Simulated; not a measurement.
Take PtAs₂ (space group Pa-3, No. 205; a = 6.0584 Å) as the base.

(Cell as relaxed with PBE.)

Levels (PAW, earlier PAW set): PBE (420 eV, without spin-orbit coupling); PBEsol (420 eV, no spin-orbit coupling).

Each level relaxes its own structure.

| quantity | PBE | PBEsol |
|---|---|---|
| volume per atom | 18.53 Å³ | [?] |
| lattice parameter a | 6.058 Å | [?] |

Problem. What does PBEsol give?

Solution. 
- volume per atom, PBEsol: 17.82 Å³
- lattice parameter a, PBEsol: 5.980 Å

PBE's volume per atom lies 0.71 Å³ above PBEsol's (4.0 %); PBE's lattice parameter a lies 0.078 Å above PBEsol's (1.3 %). Neither level is exact; PBEsol is the comparison here, not a measurement.

Stability against distortions was not tested.
